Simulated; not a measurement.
## Variants of one calculation on ZnGeN2 (Pna2_1, 16 atoms in the cell)

```
ZnGeN2
1.0
    5.44844     0.00000     0.00000
    0.00000     6.43014     0.00000
    0.00000     0.00000     5.18917
Zn Ge N
4 4 8
Direct
  0.58333   0.87544   0.99931
  0.41667   0.12456   0.49931
  0.91667   0.37544   0.49931
  0.08333   0.62456   0.99931
  0.07680   0.12541   0.00026
  0.92320   0.87459   0.50026
  0.42320   0.62541   0.50026
  0.57680   0.37459   0.00026
  0.59769   0.85963   0.39243
  0.40231   0.14037   0.89243
  0.90231   0.35963   0.89243
  0.09769   0.64037   0.39243
  0.56613   0.39008   0.35900
  0.43387   0.60992   0.85900
  0.93387   0.89008   0.85900
  0.06613   0.10992   0.35900
```

Base run A: PBE, PAW files, self-consistent single point.

Its settings: basis.ecutwfc = 30.9 Ry; kpoints.mp_grid.grid = 3 3 3; hamiltonian.xc = pbe; hamiltonian.pseudopotentials = {kind: paw} (the program's default PAW files); scf.occupations.method = fixed.

The starting cell comes from a database of computed structures (which also holds hypothetical and non-ambient phases and stackings), without a prior relaxation at this level. Its lattice was rescaled by a random factor within 2.5 % of one. In the base run, with a pressure of about 6 GPa the cell is away from its equilibrium volume at this level. The program's pressure includes its estimate of the finite-basis (Pulay) stress.

ΔF is the free energy per atom less that of run A. A dash stands where there is no value to compare (another energy zero or no entropy term, no result, no spin, no clean gap, or a mesh too coarse for one). Total energies depend on the potentials, the functional and any Hubbard or dispersion term, so they are compared only between runs that share all of them.

```json
[
 {"run": "A", "change": "base", "ΔF (meV/atom)": "0.00", "pressure (GPa)": "5.93", "largest force (eV/Å)": "0.193", "gap on the mesh (eV)": "1.882", "k-points": "8"},
 {"run": "B", "change": "scf.occupations.method: fixed → methfessel_paxton; scf.occupations.width: default → 0.0018 Ry", "ΔF (meV/atom)": "0.00", "pressure (GPa)": "5.93", "largest force (eV/Å)": "0.193", "gap on the mesh (eV)": "1.882", "k-points": "8"},
 {"run": "C", "change": "kpoints.mp_grid.grid: 3 3 3 → 3 2 3; kpoints.mp_grid.shift: default → 0.5 0.5 0.5", "ΔF (meV/atom)": "-5.1", "pressure (GPa)": "5.98", "largest force (eV/Å)": "0.224", "gap on the mesh (eV)": "3.570", "k-points": "4"},
 {"run": "D", "change": "scf.convergence.dr2_threshold: default (1e-07 eV) → 0.0001 eV", "ΔF (meV/atom)": "0.00", "pressure (GPa)": "5.93", "largest force (eV/Å)": "0.193", "gap on the mesh (eV)": "1.881", "k-points": "8"},
 {"run": "E", "change": "hamiltonian.dispersion: default → d3bjatm [PBE-D3BJ-ATM]", "ΔF (meV/atom)": "–", "pressure (GPa)": "2.58", "largest force (eV/Å)": "0.195", "gap on the mesh (eV)": "1.882", "k-points": "8"},
 {"run": "F", "change": "scf.mixing.algorithm: default (the program chose MSR1) → anderson", "ΔF (meV/atom)": "0.00", "pressure (GPa)": "5.93", "largest force (eV/Å)": "0.193", "gap on the mesh (eV)": "1.881", "k-points": "8"},
 {"run": "G", "change": "scf.mixing.algorithm: default (the program chose MSR1) → anderson; scf.mixing.beta: default → 0.7", "ΔF (meV/atom)": "0.00", "pressure (GPa)": "5.93", "largest force (eV/Å)": "0.193", "gap on the mesh (eV)": "1.882", "k-points": "8"},
 {"run": "H", "change": "scf.mixing.preconditioner: default (the program chose Resta) → none", "ΔF (meV/atom)": "0.00", "pressure (GPa)": "5.93", "largest force (eV/Å)": "0.193", "gap on the mesh (eV)": "1.881", "k-points": "8"}
]
```

Run E against A: The pressure goes from 5.93 to 2.58 GPa, the largest force moves little (0.193 to 0.195 eV/Å) and the gap on the mesh stays at 1.882 eV.

Run C against A: The free energy goes down by 5.1 meV/atom, the pressure moves little (5.93 to 5.98 GPa), the largest force goes from 0.193 to 0.224 eV/Å and the gap on the mesh goes from 1.882 to 3.570 eV. The wider gap is an artefact of sampling: the shifted mesh leaves out Γ, where run A has both its highest filled and its lowest empty level.

Keys are those of the program.
